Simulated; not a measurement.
C interstitial in diamond (the name describes the start): one set of geometries, relaxed with PBE, evaluated (PAW, plane waves to 420 eV, 500 eV under r2SCAN) with PBE, r2SCAN.

Cell and caveats: 216-site cell; 2×2×2 shifted k-points; start: void with 4C nearest; neutral defect shown in the spin-polarised state started from 2 μB; charged states image-corrected; finite-size errors of tenths of an eV; relaxed from one start, so a lower configuration may exist.

```csv
quantity,PBE,r2SCAN
host gap (eV),4.13,4.34
ε(+1/0) above the VBM (eV),0.76,0.57
ε(0/−1) above the VBM (eV),3.29,3.73
largest moment on one atom at charge +1 (μB),0.13,0.14
neutral formation energy against graphite (eV),11.30,11.18
largest moment on one atom at charge 0 (μB),0.25,0.28
largest moment on one atom at charge −1 (μB),0.12,0.22
```

PBE narrows the gap by 0.21 eV against r2SCAN, the highest level run, and moves the two levels in opposite directions: ε(+1/0) lies higher above the valence-band maximum than under r2SCAN, ε(0/−1) lower.

The program is a code for electronic structure.
